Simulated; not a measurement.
Base system: BN in the wurtzite structure (space group P6_3mc, No. 186).

```yaml
crystal:
  lattice:
    - [2.55408, 0.00000, 0.00000]
    - [-1.27704, 2.21190, 0.00000]
    - [0.00000, 0.00000, 4.22393]
  atoms:
    - { symbol: B, position: [0.66667, 0.33333, 0.99992] }
    - { symbol: B, position: [0.33333, 0.66667, 0.49992] }
    - { symbol: N, position: [0.66667, 0.33333, 0.62528] }
    - { symbol: N, position: [0.33333, 0.66667, 0.12528] }
```

Level of theory: PBE, PAW, 420 eV (spin-orbit coupling left out), earlier PAW set.

For the base:

The gap between the host's bands is 5.22 eV.

One thing is altered: electron doping at 1.0×10^22 cm⁻³ (0.239 per cell), with a uniform compensating background at fixed cell, the atoms relaxed within it, and a 300 K Fermi–Dirac width.

What does the calculation give for the gap between the host's bands and Fermi level from band edge after the change?

The gap between the host's bands decreases by 0.75 eV (5.22 eV → 4.47 eV); the Fermi level relative to the doped band's edge (positive inside the band; to 0.05 eV) comes out as +1.80 eV.

Carriers are added with a uniform compensating background; total energy and stress of such cells depend on the potential's zero and are not compared; many-body gap narrowing is missing at this level. Stability against distortions was not tested.
